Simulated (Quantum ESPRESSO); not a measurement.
A self-consistent single point of Mg₁₆Al₁₂Se (R3m, 29 atoms in the cell) with Quantum ESPRESSO

Method of the run: PBEsol, GBRV 1.5 ultrasoft (PBESOL) pseudopotentials (plane waves; Quantum ESPRESSO).

Input as run:

```fortran
&control
 calculation = 'scf'
 prefix = 'Mg16Al12Se'
 outdir = './work'
 pseudo_dir = './'
 tprnfor = .true.
 tstress = .true.
/
&system
 ibrav = 5
 celldm(1) = 17.1357827330
 celldm(4) = -0.323489610993
 nat = 29
 ntyp = 3
 ecutwfc = 40
 ecutrho = 200
 occupations = 'smearing'
 smearing = 'gauss'
 degauss = 0.0073499
/
&electrons
 conv_thr = 1.0d-9
 mixing_beta = 0.7
/
ATOMIC_SPECIES
Mg    24.3050  mg_pbesol_v1.4.uspp.F.UPF
Al    26.9815  al_pbesol_v1.uspp.F.UPF
Se    78.9710  se_pbesol_v1.uspp.F.UPF
ATOMIC_POSITIONS bohr
Mg    0.0000000000    5.5676143794    2.0353812912
Mg   -4.8216954910   -2.7838071897    2.0353812912
Mg    4.8216954910   -2.7838071897    2.0353812912
Mg    0.0000000000    0.0000000000   17.1402664492
Mg    0.0000000000   -6.4189330395    9.8007612215
Mg    5.5589590774    3.2094665197    9.8007612215
Mg   -5.5589590774    3.2094665197    9.8007612215
Mg    0.0000000000    4.7544432940    8.9932745700
Mg   -4.1174686734   -2.3772216470    8.9932745700
Mg    4.1174686734   -2.3772216470    8.9932745700
Mg   -3.8230650632   -7.3774512132    5.4353250872
Mg    8.3005926974    0.3778541415    5.4353250872
Mg   -4.4775276342    6.9995970717    5.4353250872
Mg    3.8230650632   -7.3774512132    5.4353250872
Mg   -8.3005926974    0.3778541415    5.4353250872
Mg    4.4775276342    6.9995970717    5.4353250872
Al    0.0000000000    9.9956303255    6.9799364829
Al   -8.6564697887   -4.9978151628    6.9799364829
Al    8.6564697887   -4.9978151628    6.9799364829
Al    0.0000000000   -3.0469771669    5.1209008243
Al    2.6387596313    1.5234885834    5.1209008243
Al   -2.6387596313    1.5234885834    5.1209008243
Al   -2.6156199536  -11.5548520802    8.6645663109
Al   11.3146054152    3.5122327137    8.6645663109
Al   -8.6989854616    8.0426193665    8.6645663109
Al    2.6156199536  -11.5548520802    8.6645663109
Al  -11.3146054152    3.5122327137    8.6645663109
Al    8.6989854616    8.0426193665    8.6645663109
Se    0.0000000000    0.0000000000   11.0833230072
K_POINTS automatic
3 3 3  0 0 0
```

The program printed (abridged):

```
     G-vector sticks info
     --------------------
     sticks:   dense  smooth     PW     G-vecs:    dense   smooth      PW
     Sum        4427    3549    989               189003   135323   19927

     bravais-lattice index     =            5
     lattice parameter (alat)  =      17.1358  a.u.
     unit-cell volume          =    3956.6944 (a.u.)^3
     number of atoms/cell      =           29
     number of atomic types    =            3
     number of electrons       =       202.00
     number of Kohn-Sham states=          121
     kinetic-energy cutoff     =      40.0000  Ry
     charge density cutoff     =     200.0000  Ry
     scf convergence threshold =      1.0E-09
     mixing beta               =       0.7000
     number of iterations used =            8  plain     mixing
     Exchange-correlation= SLA  PW   PSX  PSC
                           (   1   4  10   8   0   0   0)

     crystal axes: (cart. coord. in units of alat)
               a(1) = (   0.813477  -0.469661   0.343036 )
               a(2) = (   0.000000   0.939322   0.343036 )
               a(3) = (  -0.813477  -0.469661   0.343036 )

     reciprocal axes: (cart. coord. in units 2 pi/alat)
               b(1) = (  0.614646 -0.354866  0.971716 )
               b(2) = (  0.000000  0.709732  0.971716 )
               b(3) = ( -0.614646 -0.354866  0.971716 )

     ./mg_pbesol_v1.4.uspp.F.UPF
     Pseudo is Ultrasoft, Zval = 10.0
     Using radial grid of  821 points,  7 beta functions with:
     Q(r) pseudized with  8 coefficients,  rinner =    1.200   1.200   1.200
                                                       1.200   1.200

     ./al_pbesol_v1.uspp.F.UPF
     Pseudo is Ultrasoft + core correction, Zval =  3.0
     Using radial grid of  893 points,  3 beta functions with:
     Q(r) pseudized with  8 coefficients,  rinner =    0.900   0.900   0.900
                                                       0.900   0.900

   [... lines left out ...]
   [... 18 lines left out ...]
        25        Al     tau(  25) = (  -0.5076503   0.4693465   0.5056417  )
        26        Al     tau(  26) = (   0.1526408  -0.6743113   0.5056417  )
        27        Al     tau(  27) = (  -0.6602911   0.2049648   0.5056417  )
        28        Al     tau(  28) = (   0.5076503   0.4693465   0.5056417  )
        29        Se     tau(  29) = (   0.0000000   0.0000000   0.6467941  )

     number of k points=     6  Gaussian smearing, width (Ry)=  0.0073
                       cart. coord. in units 2pi/alat
        k(    1) = (   0.0000000   0.0000000   0.0000000), wk =   0.0740741
        k(    2) = (  -0.2048818  -0.1182886   0.3239052), wk =   0.4444444
        k(    3) = (  -0.2048818   0.1182886   0.6478105), wk =   0.4444444
        k(    4) = (   0.2048818   0.3548658   0.0000000), wk =   0.4444444
        k(    5) = (   0.0000000   0.0000000   0.9717157), wk =   0.1481481
        k(    6) = (   0.4097637   0.2365772   0.3239052), wk =   0.4444444

     Dense  grid:   189003 G-vectors     FFT dimensions: (  80,  80,  80)

     Smooth grid:   135323 G-vectors     FFT dimensions: (  72,  72,  72)

     Initial potential from superposition of free atoms

     starting charge     197.1681, renormalised to     202.0000
     Self-consistent Calculation

     iteration #  1     ecut=    40.00 Ry     beta= 0.70
     Davidson diagonalization with overlap
     ethr =  1.00E-02,  avg # of iterations =  5.2

     total energy              =   -2124.19599667 Ry
     estimated scf accuracy    <       2.77892888 Ry

     iteration #  2     ecut=    40.00 Ry     beta= 0.70
     Davidson diagonalization with overlap
     ethr =  1.38E-03,  avg # of iterations =  2.8

     total energy              =   -2124.48111456 Ry
     estimated scf accuracy    <       2.34177962 Ry

     iteration #  3     ecut=    40.00 Ry     beta= 0.70
     Davidson diagonalization with overlap
     ethr =  1.16E-03,  avg # of iterations =  3.2

     total energy              =   -2124.93748463 Ry
     estimated scf accuracy    <       1.74694298 Ry

   [... 9 blocks of this kind left out ...]

     iteration # 13     ecut=    40.00 Ry     beta= 0.70
     Davidson diagonalization with overlap
     ethr =  5.91E-12,  avg # of iterations =  2.3

     total energy              =   -2125.20726602 Ry
     estimated scf accuracy    <          1.6E-09 Ry

     iteration # 14     ecut=    40.00 Ry     beta= 0.70
     Davidson diagonalization with overlap
     ethr =  7.79E-13,  avg # of iterations =  2.8
     End of self-consistent calculation

          k = 0.0000 0.0000 0.0000 ( 16847 PWs)   bands (ev):

   -69.7394 -69.5613 -69.5613 -69.5613 -69.4958 -69.4958 -69.4958 -69.4673
   -69.4673 -69.4673 -69.3497 -69.3497 -69.3492 -69.3492 -69.3492 -69.3492
   -36.7040 -36.6933 -36.6933 -36.5240 -36.5240 -36.5240 -36.5227 -36.5227
   -36.5227 -36.5190 -36.5190 -36.5189 -36.4682 -36.4682 -36.4676 -36.4598
   -36.4596 -36.4596 -36.4494 -36.4484 -36.4484 -36.4397 -36.4392 -36.4392
   -36.4285 -36.4285 -36.4267 -36.4213 -36.4210 -36.4210 -36.3181 -36.3181
   -36.3180 -36.3180 -36.3127 -36.3127 -36.3127 -36.3126 -36.3126 -36.3126
   -36.3108 -36.3105 -36.3097 -36.3097 -36.3093 -36.3093 -36.3079 -36.3077
    -7.0136  -2.3326  -0.9442  -0.9165  -0.9165   0.1253   0.1253   0.4644
     0.4644   0.5451   0.5451   0.6690   0.7928   1.4943   2.5007   2.5007
     2.5893   2.9025   2.9025   3.6263   3.8737   3.8737   3.9168   4.7515
     4.7515   4.9464   5.0227   5.0227   5.1599   5.2293   5.2293   5.3927
     5.4251   5.4251   5.5083   5.7275   5.7275   6.0295   6.0295   6.0392
     6.3911   6.5860   6.5860   6.8867   6.8867   7.5061   7.6076   7.9218
     7.9218   8.0103   8.0103   8.2284   8.5345   8.8379   8.8379   9.0574
     9.0574

          k =-0.2049-0.1183 0.3239 ( 16895 PWs)   bands (ev):

   -69.7394 -69.5613 -69.5613 -69.5613 -69.4958 -69.4958 -69.4958 -69.4673
   -69.4673 -69.4673 -69.3497 -69.3497 -69.3494 -69.3494 -69.3490 -69.3490
   -36.7040 -36.6933 -36.6933 -36.5240 -36.5240 -36.5240 -36.5227 -36.5227
   -36.5227 -36.5190 -36.5190 -36.5189 -36.4682 -36.4681 -36.4677 -36.4597
   -36.4596 -36.4596 -36.4494 -36.4484 -36.4483 -36.4397 -36.4392 -36.4392
   -36.4284 -36.4283 -36.4268 -36.4212 -36.4211 -36.4210 -36.3204 -36.3204
   -36.3147 -36.3146 -36.3130 -36.3128 -36.3127 -36.3127 -36.3125 -36.3124
   -36.3114 -36.3112 -36.3099 -36.3097 -36.3091 -36.3090 -36.3084 -36.3084
    -7.0125  -2.1976  -1.3756  -0.9980  -0.8851  -0.2736  -0.0399   0.2557
     0.6888   0.8711   1.1394   1.3485   1.3999   1.8892   1.9784   2.1689
     2.7300   2.7871   2.8137   3.2601   3.4564   3.5541   3.8436   4.0533
   [... lines left out ...]
     the Fermi energy is     6.2896 ev
!    total energy              =   -2125.20726602 Ry
   [... lines left out ...]

     convergence has been achieved in  14 iterations

     Forces acting on atoms (cartesian axes, Ry/au):

     atom    1 type  1   force =    -0.00000000   -0.00043256    0.00055320
     atom    2 type  1   force =     0.00037461    0.00021628    0.00055320
     atom    3 type  1   force =    -0.00037461    0.00021628    0.00055320
     atom    4 type  1   force =     0.00000000   -0.00000000   -0.00004327
     atom    5 type  1   force =     0.00000000    0.00026038    0.00009695
     atom    6 type  1   force =    -0.00022549   -0.00013019    0.00009695
   [... 18 lines left out ...]
     atom   25 type  2   force =    -0.00089730    0.00062778    0.00087770
     atom   26 type  2   force =     0.00009502   -0.00109098    0.00087770
     atom   27 type  2   force =    -0.00099233    0.00046320    0.00087770
     atom   28 type  2   force =     0.00089730    0.00062778    0.00087770
     atom   29 type  3   force =     0.00000000   -0.00000000   -0.00126101

     Total force =     0.006224     Total SCF correction =     0.000085

          total   stress  (Ry/bohr**3)                   (kbar)     P=      -11.98
  -0.00008222   0.00000000   0.00000000          -12.10        0.00        0.00
   0.00000000  -0.00008222  -0.00000000            0.00      -12.10       -0.00
   0.00000000  -0.00000000  -0.00007990            0.00       -0.00      -11.75

   JOB DONE.
```

The run converged in 14 iterations.

The starting cell comes from a database of computed structures (which also holds hypothetical and non-ambient phases and stackings), without a prior relaxation at this level. The run gives no clean gap (levels at the Fermi energy touch, overlap or are partly filled at this smearing), which alone does not show that the compound is a metal.

Cost on one core of a shared machine: roughly 10 min.
